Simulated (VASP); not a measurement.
**MgO: band gap against strain**

MgO (rock salt, Fm-3m, 9.575 Å³/atom and stress up to 0.24 GPa in the relaxed cell, cube axes along x, y and z) under an equal strain ε along x and y, with z held. PBE in VASP (plane waves, PAW), 600 eV, 12×12×12 Γ-centred mesh, Gaussian smearing 0.05 eV; ions are relaxed, or left where forces stay under 0.02 eV/Å, within the symmetry of each cell. Gaps are the smallest on the run's k-mesh, which can miss an edge that lies off it, without spin-orbit coupling; in all rows the valence edge lies at Γ and the conduction edge at Γ.

Here s stands for strain and Eg for gap.

```csv
strain (%),gap (eV)
-3.00,?
-1.50,4.759
-1.00,4.668
-0.50,4.579
0.00,4.491
```

The 4 complete rows are fitted with a straight line, Eg against s. Means: s -0.75000, Eg 4.6242. About the means, the sum of products is -0.22325 and the sum of squares of s is 1.2500; the slope is their ratio. Least squares gives Eg = 4.4903 - 0.17860·s. Residuals (row less fit): 0.0008, -0.0009, -0.0006, 0.0007; standard error 0.0011 (degrees of freedom: 2). Over these rows the gap moves by -17.86 ± 0.10 eV per unit strain.

Task: Predict the withheld Eg at s = -3.00 from the fit, and compare with the calculation.

Result: Eg = 4.4903 - 0.17860 × (-3.0) = 5.0261 eV. The calculation gives 5.043 eV, 0.0169 eV above the prediction (3.1 % of the range of Eg in the table). The row lies outside the fitted rows, so this is an extrapolation. From the scatter of the fitted rows alone, a prediction at this place has a standard error of 0.0025 eV, so the miss is 6.8 times that.

A polynomial of degree 2 through the 6 other runs of the series gives 5.044 there, so most of the miss is curvature that the fit leaves out. Rows are the converged runs of the series near zero and its far end; series whose fitted rows scatter by over a few per cent of the range, as at a crossing or softening among them, aren't shown in this form, nor equations of state whose B0' disagrees with the runs' pressures. Most that stay on the fit to the last digits aren't either.
